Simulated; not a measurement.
GaN/Al0.375Ga0.625N wurtzite (0001) superlattice on GaN (the alloy is one fixed pattern in a 16-atom cell, repeated, and so ordered), space group Cm, with 6 bilayers of GaN and 6 of the alloy per period.

GaN/Al0.375Ga0.625N wurtzite (0001) superlattice on GaN (the alloy is one fixed pattern in a 16-atom cell, repeated, and so ordered): a = 6.4363 Å, b = 6.4363 Å, c = 31.1493 Å, α = 90.00°, β = 90.00°, γ = 120.00°

Method: PBE (plane waves to 420 eV, PAW). Scalar-relativistic, without spin–orbit coupling; PBE gaps are too small against experiment. Its k-point mesh 4×4×1, Fermi–Dirac width 0.01 eV.

Question: List the levels next to the gap at Γ of this cell's own (folded) zone, from the top of the valence band (the table ends after a fixed count of bands, which can cut a degenerate set).

Answer: 
```tsv
band	E − E_v (eV)
v4	-0.127
v3	-0.103
v2	-0.003
v1	0.000
c1	1.912
c2	2.577
c3	2.633
c4	3.520
```
